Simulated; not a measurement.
```
CELL_PARAMETERS angstrom
      4.06103    -0.00239     0.12650
      4.06212     5.74474     0.26081
      1.18345    -0.78451    26.46637
ATOMIC_POSITIONS crystal
  As 0.58475 0.30428 0.03136
  As 0.53183 0.80024 0.10615
  As 0.50153 0.30065 0.18177
  As 0.46039 0.80207 0.25858
  As 0.41928 0.30433 0.33529
  As 0.37886 0.80717 0.41211
  As 0.32869 0.31137 0.48771
  As 0.29946 0.82193 0.56198
  Ga 0.79188 0.04311 0.10591
  Ga 0.85944 0.56234 0.02875
  Ga 0.71090 0.05163 0.25857
  Ga 0.75412 0.54850 0.18215
  Ga 0.63183 0.05497 0.41186
  Ga 0.66962 0.55392 0.33547
  Ga 0.56919 0.07384 0.56499
  Ga 0.58830 0.55413 0.48812
  Ba 0.85643 0.43449 0.68038
  Zr 0.86244 0.93747 0.68329
  O  0.24436 0.69665 0.62022
  O  0.55552 0.19261 0.62704
  O  0.36449 0.93230 0.69048
  Ba 0.30356 0.93962 0.79884
  Zr 0.30219 0.43873 0.79686
  O  0.60214 0.17960 0.74104
  O  0.09478 0.66667 0.73535
  O  0.79949 0.44113 0.79817
  Ba 0.73879 0.44197 0.90666
  Zr 0.74674 0.93838 0.91479
  O  0.02720 0.69568 0.85415
  O  0.50330 0.20012 0.85715
  O  0.24648 0.94459 0.90395
  O  0.58302 0.18059 0.97328
  O  0.89770 0.67797 0.96680
```

The first 16 atoms are the substrate (GaAs-zb), the rest the film (BaZrO3-c).

The numbers are results of PBE (plane waves to 420 eV, PAW), not measurements. No spin–orbit coupling; PBE gaps are too small against experiment. Its k-point mesh 7×4×1, Fermi–Dirac width 0.05 eV.

Q: Describe the geometry and the contacts at the interfaces, and say whether a spin-polarised run keeps a moment.

A: A periodic stack without vacuum, cubic BaZrO3 (1 1 0) on zinc-blende GaAs (1 1 0) (film strained to the substrate, started from cuts of the bulks and a machine-learned relaxation; slabs As8Ga8 and Ba3Zr3O11, which can lie off the formulas): substrate slab As8Ga8, film Ba3Zr3O11, surface cells [[0, -1], [1, -1]] and [[1, 0], [1, 1]], film strained by -3.9 and -3.9 %, outermost planes AsGa/AsGa and O/O as cut, which need not be the usual terminations and can put a slab off its formula.
The interface area comes out as 23.4 Å², the period comes out as 26.43 Å and the heights between the nearest atoms of the two slabs at the two interfaces is 1.46 and 1.47 Å. The As–Ba contacts across the interfaces within 1.22 times the sum of covalent radii comes out as 2, mean 3.74 Å, the As–O contacts across the interfaces within 1.22 times the sum of covalent radii comes out as 2, mean 1.81 Å and the Ga–O contacts across the interfaces within 1.22 times the sum of covalent radii is 2, mean 1.85 Å. The Ba–Ga contacts across the interfaces within 1.22 times the sum of covalent radii is 2, mean 3.69 Å and the spin-polarised check at this geometry is falls back to no moment.
